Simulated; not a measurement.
Start of a relaxation of (GaP)7/(BeTe)11 zinc blende (110) superlattice on GaP:

```xyz
36
Lattice="3.8939 0.0000 0.0000 0.0000 5.5049 0.0000 0.0000 0.0000 36.0361" Properties=species:S:1:pos:R:3 pbc="T T T"
Ga     0.0000     0.0000     0.0000
P      1.9469     1.3762     0.0000
Ga     1.9469     2.7525     1.9469
P      0.0000     4.1287     1.9469
Ga     0.0000     0.0000     3.8939
P      1.9469     1.3762     3.8939
Ga     1.9469     2.7525     5.8408
P      0.0000     4.1287     5.8408
Ga     0.0000     0.0000     7.7878
P      1.9469     1.3762     7.7878
Ga     1.9469     2.7525     9.7347
P      0.0000     4.1287     9.7347
Ga     0.0000     0.0000    11.6817
P      1.9469     1.3762    11.6817
Be     1.9469     2.7525    13.6737
Te     0.0000     4.1287    13.6737
Be     0.0000     0.0000    15.7107
Te     1.9469     1.3762    15.7107
Be     1.9469     2.7525    17.7478
Te     0.0000     4.1287    17.7478
Be     0.0000     0.0000    19.7848
Te     1.9469     1.3762    19.7848
Be     1.9469     2.7525    21.8219
Te     0.0000     4.1287    21.8219
Be     0.0000     0.0000    23.8589
Te     1.9469     1.3762    23.8589
Be     1.9469     2.7525    25.8960
Te     0.0000     4.1287    25.8960
Be     0.0000     0.0000    27.9330
Te     1.9469     1.3762    27.9330
Be     1.9469     2.7525    29.9701
Te     0.0000     4.1287    29.9701
Be     0.0000     0.0000    32.0071
Te     1.9469     1.3762    32.0071
Be     1.9469     2.7525    34.0442
Te     0.0000     4.1287    34.0442
```

The numbers are results of PBE (plane waves to 420 eV, PAW), not measurements. No spin–orbit coupling. Its k-point mesh 6×5×1, Fermi–Dirac width 0.01 eV.

Held fixed: cell quantities a, b, angles; free forces relaxed under 0.02 eV/Å.

**Question.** What does it relax into, and how much energy is released?

**Answer.** The energy falls by 1.047 eV, and the end has space group Pmm2, which the start had and the run cannot lower.

```xyz
36
Lattice="3.8939 0.0000 0.0000 0.0000 5.5049 0.0000 0.0000 0.0000 35.9622" Properties=species:S:1:pos:R:3 pbc="T T T"
Ga     0.0000     0.1746     0.1016
P      1.9469     1.5070    -0.0739
Ga     1.9469     2.8440     1.9060
P      0.0000     4.2185     1.9574
Ga     0.0000     0.0989     3.8940
P      1.9469     1.4760     3.8713
Ga     1.9469     2.8468     5.8289
P      0.0000     4.2224     5.8289
Ga     0.0000     0.0989     7.7638
P      1.9469     1.4760     7.7864
Ga     1.9469     2.8440     9.7517
P      0.0000     4.2185     9.7003
Ga     0.0000     0.1746    11.5561
P      1.9469     1.5070    11.7316
Be     1.9469     2.6314    13.5536
Te     0.0000     4.0575    13.7002
Be     0.0000    -0.0762    15.7075
Te     1.9469     1.3314    15.6589
Be     1.9469     2.6689    17.7016
Te     0.0000     4.0773    17.7249
Be     0.0000    -0.0816    19.7521
Te     1.9469     1.3263    19.7410
Be     1.9469     2.6700    21.7758
Te     0.0000     4.0778    21.7801
Be     0.0000    -0.0822    23.8100
Te     1.9469     1.3257    23.8100
Be     1.9469     2.6700    25.8441
Te     0.0000     4.0778    25.8398
Be     0.0000    -0.0816    27.8679
Te     1.9469     1.3263    27.8789
Be     1.9469     2.6689    29.9183
Te     0.0000     4.0773    29.8951
Be     0.0000    -0.0762    31.9125
Te     1.9469     1.3314    31.9610
Be     1.9469     2.6314    34.0664
Te     0.0000     4.0575    33.9198
```
